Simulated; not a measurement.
The reference is BaTiO3 (space group R3m, No. 160; a = 5.635 Å, c = 6.925 Å (hexagonal axes)).

Method: PBEsol, spin-orbit coupling left out.

Carriers are added at fixed cell with a uniform background; the Fermi–Dirac width is that of 300 K.

One change was made to it. Results:

The Fermi level relative to the doped band's edge (positive inside the band; to 0.05 eV) amounts to +1.10 eV; the largest internal atomic displacement is 0.119 Å; the gap between the host's bands grows by 0.84 eV, from 2.32 eV to 3.16 eV; the gap character comes out as direct at Γ.

**Question.** Which of these changes matches the shifts?
A) holes 2.0×10^22 cm⁻³
B) electrons 2.0×10^22 cm⁻³
C) holes 3.0×10^21 cm⁻³
D) holes 1.0×10^22 cm⁻³
E) electrons 1.0×10^22 cm⁻³

**Answer.** B, electrons 2.0×10^22 cm⁻³. For comparison, the Fermi level from band edge in the other runs: holes 1.0×10^22 cm⁻³ gives +0.25 eV; electrons 1.0×10^22 cm⁻³ gives +0.65 eV; holes 3.0×10^21 cm⁻³ gives +0.10 eV; holes 2.0×10^22 cm⁻³ gives +0.35 eV.

Carriers are added with a uniform compensating background; total energy and stress of such cells depend on the potential's zero and are not compared; many-body gap narrowing is missing at this level. No phonon test of stability was made. The final runs are not spin-polarised. This is not the structure that BaTiO3 has at room temperature and ambient pressure. Labels are those of the standard path for the cell's own space group.
